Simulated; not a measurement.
1T (CdI2-type) MgBr2

All values below come from PBE-D3(BJ) (plane waves, PAW).

Cell: relaxed at this level.

For 1T (CdI2-type) MgBr2, the interlayer binding energy is 12.9 meV/Å² and the layer repeat distance is 6.280 Å.

The result took very roughly 80 core-seconds.

The program is a first-principles code.
